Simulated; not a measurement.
Results of r²SCAN+rVV10 (PAW) for NiAs-type NiAs.

Total energies, extrapolated to zero smearing (they compare only within this program, potentials and cutoff):

Magnetic elements are taken in their magnetic phases.

| system | energy (eV/atom) |
|---|---|
| NiAs-type NiAs, relaxed | -5354.1380 |
| fcc Ni | -5844.3233 |
| rhombohedral A7 As | -4863.3309 |

**Question.** Work out the enthalpy of formation per atom.

**Answer.** ΔH_f ≈ ΔE = -5354.1380 − [1 × (-5844.3233) + 1 × (-4863.3309)]/2 = -0.311 eV/atom (0 K, no vibrations). The reference value is -0.373 eV/atom (measured, 298 K, copied from a table, unchecked, no zero-point or thermal correction; as tabulated in Wang et al. (2021), doi:10.1038/s41598-021-94550-5), a difference of +0.062 eV/atom.

The PAW data were made under PBE.
